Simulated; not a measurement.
Consider a 64-atom cell of (Si,Ge) started in the diamond structure, site fractions Si 0.750, Ge 0.250, short-range order +0.04 among the nearest mixed sites of the first mixed sublattice (0 is random, a negative value favours unlike neighbours), space group P1 at the end. Its start:

```
CELL_PARAMETERS angstrom
     11.08490     0.00025     0.00002
      0.00025    11.08502     0.00025
      0.00002     0.00025    11.08512
ATOMIC_POSITIONS crystal
  Ge 0.50200 0.00246 0.99892
  Si 0.74961 0.25015 0.00524
  Si 0.74921 0.99969 0.25010
  Si 0.00386 0.99683 0.00292
  Si 0.24958 0.24936 0.99960
  Ge 0.49713 0.50264 0.00236
  Ge 0.75092 0.74951 0.00107
  Si 0.24806 0.00172 0.25199
  Si 0.50033 0.24998 0.25037
  Si 0.75004 0.49991 0.25098
  Si 0.49632 0.99677 0.49710
  Si 0.75175 0.25323 0.49716
  Ge 0.74755 0.99812 0.75231
  Ge 0.99995 0.49975 0.00040
  Si 0.24706 0.74810 0.99796
  Ge 0.99811 0.24797 0.24722
  Si 0.25255 0.50351 0.24821
  Si 0.50200 0.74869 0.25344
  Ge 0.00049 0.00032 0.49430
  Si 0.25358 0.24709 0.49741
  Ge 0.50283 0.50225 0.49733
  Si 0.74763 0.74687 0.49621
  Si 0.25279 0.99695 0.75185
  Si 0.49640 0.24708 0.75212
  Si 0.75302 0.50272 0.74640
  Si 0.00110 0.74985 0.25020
  Si 0.99786 0.50392 0.50272
  Si 0.25012 0.75012 0.49948
  Si 0.00089 0.25696 0.74972
  Si 0.24693 0.50250 0.75176
  Si 0.49816 0.74920 0.74834
  Si 0.00397 0.74682 0.75218
  Si 0.62720 0.12726 0.12877
  Si 0.87060 0.37686 0.12557
  Si 0.86890 0.12509 0.37335
  Si 0.12747 0.12220 0.12321
  Si 0.37276 0.37286 0.12778
  Si 0.62529 0.62499 0.13081
  Si 0.87812 0.87688 0.12802
  Si 0.37528 0.12365 0.37376
  Si 0.62752 0.37353 0.37127
  Si 0.87498 0.62494 0.37499
  Ge 0.62163 0.12756 0.62070
  Si 0.87564 0.37698 0.62378
  Ge 0.87895 0.12766 0.87842
  Si 0.12628 0.62683 0.12635
  Ge 0.37286 0.87229 0.12712
  Ge 0.12687 0.37833 0.37747
  Si 0.37347 0.62794 0.37316
  Si 0.62429 0.87385 0.37506
  Ge 0.12728 0.12684 0.62811
  Ge 0.37263 0.37466 0.62692
  Si 0.62725 0.62764 0.62663
  Ge 0.87569 0.86866 0.62396
  Si 0.37205 0.12570 0.87406
  Ge 0.62754 0.37355 0.87284
  Si 0.87563 0.62476 0.87094
  Si 0.12761 0.87160 0.37204
  Si 0.12494 0.62534 0.62552
  Si 0.37482 0.87444 0.62426
  Si 0.12728 0.37500 0.87458
  Si 0.37150 0.62758 0.87291
  Si 0.62056 0.86969 0.87443
  Si 0.12533 0.87378 0.87583
```

The mixing enthalpy is taken against the end members in the diamond type, relaxed in the same cell and mesh.

Method: PBE (plane waves to 420 eV, PAW). No spin–orbit coupling; PBE gaps are too small against experiment. Its k-point mesh 2×2×2 shifted by 0.5, 0.5, 0.5, Fermi–Dirac width 0.01 eV.

```tsv
end member	weight	volume per atom (Å³)	PBE gap (eV)
Si	0.750	20.46	0.61
Ge	0.250	23.89	0.00
```

### Question
Predict the alloy's volume, bond lengths, mixing enthalpy and gap.

### Answer
| Quantity | Value |
|---|---|
| volume per atom | 21.18 Å³ |
| Si–Si bonds (within 1.22 times the sum of covalent radii) | 2.377 Å on average, from 2.349 to 2.393 (73) |
| Ge–Si bonds (within 1.22 times the sum of covalent radii) | 2.415 Å on average, from 2.396 to 2.433 (46) |
| Ge–Ge bonds (within 1.22 times the sum of covalent radii) | 2.461 Å on average, from 2.446 to 2.474 (9) |
| mixing enthalpy per site of the mixed sublattice | 12 meV |
| departure of the mean lattice parameter from Vegard's line | -0.2 % |
| PBE gap over the mesh and listed points off it | 0.54 eV |
